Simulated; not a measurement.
BeTe under load (space group R3m), PBEsol with spin-orbit coupling, rigid bands. Condition of this run: uniaxial stress along [111] of 2 GPa (compression positive) (the target of the relaxation). Band gap 1.44 eV, N_c = 2.40e19 cm⁻³ and N_v = 5.09e18 cm⁻³ at 300 K, conductivity masses of 0.361 mₑ (electrons) and 0.330 mₑ (holes). Take k_BT = 0.02585 eV.

A film of it is 5 nm thick. Estimate the confinement energies in an infinite well.

ħ²π²/(2m t²) = 0.376 eV·nm²/(m/mₑ × t²) gives 41.7 meV for electrons and 45.6 meV for holes, so the gap would widen to about 1.53 eV. Finite barriers and nonparabolic bands lower this, and with several valleys or bands the heaviest mass along the normal sets the lowest level, not this average.

Find the intrinsic carrier density and the intrinsic Fermi level.

n_i = √(N_c N_v) exp(−E_g/2k_BT) = 1.11e19 × exp(−27.85) = 8.9e6 cm⁻³. The level lies (k_BT/2) ln(N_v/N_c) = -20 meV from mid-gap (positive towards the conduction band). Each 0.1 eV added to the gap lowers n_i by a factor of 6.9.

What thermal injection velocity √(2k_BT/πm) limits a ballistic channel?

8.95e6 cm/s for electrons and 9.37e6 cm/s for holes, a ratio of √(m_h/m_e) = 0.956, for dilute carriers.

Rigid bands with the computed gap; masses take one relaxation time for all states.
